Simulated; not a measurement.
The reference is MgTe in the zinc blende structure (space group F-43m, No. 216; a = 6.439 Å).

The values are results of PBEsol (PAW; 420 eV plane waves; spin-orbit coupling left out), not measurements.

Base values:

The band gap comes out as 2.35 eV and the hole mass comes out as 0.19, 0.88, 0.88 mₑ (at Γ).

It is then changed as follows: cell and atoms relaxed at a pressure of 2.1 GPa.

Q: Predict the new band gap.

A: The band gap grows by 0.23 eV, from 2.35 eV to 2.58 eV.

Q: What happens to the hole mass?

A: The hole mass (degenerate bands, along [100]) goes from 0.19, 0.88, 0.88 mₑ (at Γ) to 0.20, 0.84, 0.84 mₑ (at Γ).

With Te present, leaving out spin-orbit coupling can change the band edges. Load acts through the strain it causes; cell and atoms are relaxed under it. Masses are band curvatures over ±0.01 Å⁻¹ around the edge. Stability against distortions was not tested. Tetrahedral semiconductors of this kind turn to denser phases somewhere between about 1 and 50 GPa; those were not computed, so compressed cells here can lie past the real transition.
